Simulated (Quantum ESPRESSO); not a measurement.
Input and output of a self-consistent single point for PbO (P4/nmm, 4 atoms in the cell) (Quantum ESPRESSO).

Method: PBE, GBRV 1.5 ultrasoft (PBE) pseudopotentials (plane waves; Quantum ESPRESSO).

The change in words: lattice scaled by 0.97; ecutwfc: 40 Ry → 24 Ry; ecutrho: 200 Ry → 120 Ry. Reference geometry:
```yaml
crystal:
  lattice:
    - [4.04670, 0.00000, 0.00000]
    - [0.00000, 4.04670, 0.00000]
    - [0.00000, 0.00000, 5.32189]
  atoms:
    - { symbol: Pb, position: [0.50000, 0.00000, 0.22597] }
    - { symbol: Pb, position: [0.00000, 0.50000, 0.77403] }
    - { symbol: O, position: [0.50000, 0.50000, 0.00000] }
    - { symbol: O, position: [0.00000, 0.00000, 0.00000] }
```

Reference input (self-consistent single point, DFT, PBE, plane waves, GBRV 1.5 ultrasoft (PBE) pseudopotentials): ecutwfc = 40 Ry; ecutrho = 200 Ry; occupations = smearing; smearing = fd; degauss = 0.0073499 Ry; potentials = {Pb: pb_pbe_v1.uspp.F.UPF, O: o_pbe_v1.2.uspp.F.UPF}; K_POINTS = automatic 6 6 4 1 1 1; conv_thr = 1e-10 Ry. This run's input differs from it in these lines:

```diff
@@ -11,8 +11,8 @@
     ibrav = 6
-    celldm(1) = 7.6471622674
-    celldm(3) = 1.315116203211
+    celldm(1) = 7.4177476262
+    celldm(3) = 1.315116056009
     nat = 4
     ntyp = 2
-    ecutwfc = 40
-    ecutrho = 200
+    ecutwfc = 24
+    ecutrho = 120
     occupations = 'smearing'
```

The program printed (abridged):

```
     Self-consistent Calculation

     iteration #  1     ecut=    24.00 Ry     beta= 0.70

---- Real-time Memory Report at c_bands before calling an iterative solver
            81 MiB given to the printing process from OS
            34 MiB allocation reported by mallinfo(arena+hblkhd)
------------------

     negative rho (up, down):  2.640E-02 0.000E+00

     total energy              =    -392.13158028 Ry
     estimated scf accuracy    <       1.21570695 Ry

     iteration #  2     ecut=    24.00 Ry     beta= 0.70

---- Real-time Memory Report at c_bands before calling an iterative solver
   [... lines left out ...]
            95 MiB given to the printing process from OS
            59 MiB allocation reported by mallinfo(arena+hblkhd)
------------------

     negative rho (up, down):  2.838E-02 0.000E+00

     total energy              =    -392.79402304 Ry
     estimated scf accuracy    <       0.00000001 Ry

     iteration # 15     ecut=    24.00 Ry     beta= 0.70

---- Real-time Memory Report at c_bands before calling an iterative solver
            95 MiB given to the printing process from OS
            59 MiB allocation reported by mallinfo(arena+hblkhd)
------------------

     negative rho (up, down):  2.838E-02 0.000E+00
     End of self-consistent calculation

     the Fermi energy is     9.7897 ev

!    total energy              =    -392.79402304 Ry
     estimated scf accuracy    <          5.5E-11 Ry
     smearing contrib. (-TS)   =      -0.00000133 Ry
     internal energy E=F+TS    =    -392.79402171 Ry

     convergence has been achieved in  15 iterations

     negative rho (up, down):  2.838E-02 0.000E+00

     Forces acting on atoms (cartesian axes, Ry/au):

     atom    1 type  1   force =     0.00000000    0.00000000    0.04143462
     atom    2 type  1   force =     0.00000000    0.00000000   -0.04143462
     atom    3 type  2   force =     0.00000000    0.00000000    0.00000000
     atom    4 type  2   force =     0.00000000    0.00000000    0.00000000

     Total force =     0.058597     Total SCF correction =     0.000003

     negative rho (up, down):  2.838E-02 0.000E+00
          total   stress  (Ry/bohr**3)                   (kbar)     P=     -126.23
  -0.00081781   0.00000000   0.00000000         -120.30        0.00        0.00
   0.00000000  -0.00081781   0.00000000            0.00     -120.30        0.00
   0.00000000   0.00000000  -0.00093872            0.00        0.00     -138.09

   JOB DONE.
```

The run converged in 15 iterations. Against the reference run the free energy goes up by 522 meV/atom, the pressure goes from -0.21 to -12.62 GPa, the largest force goes from 0.223 to 1.065 eV/Å and the gap on the mesh goes from 2.043 to 1.993 eV. These differences mix the compression with the lower cutoff. Compression alone would raise the pressure; the strongly negative value is an artefact of the too small basis at 24 Ry (Pulay stress), not a real tension in the crystal. The full log also holds: “c_bands:  1 eigenvalues not converged”.

The starting cell comes from a database of computed structures (which also holds hypothetical and non-ambient phases and stackings), without a prior relaxation at this level. Its lattice was rescaled by a random factor within 2.5 % of one. For this run, on top of that: lattice scaled by 0.97. Spin-orbit coupling is off. Forces in this run, at the low cutoff, exceed 1 eV/Å. The shifted mesh does not hold Γ, so a gap read on it misses any band edge there.
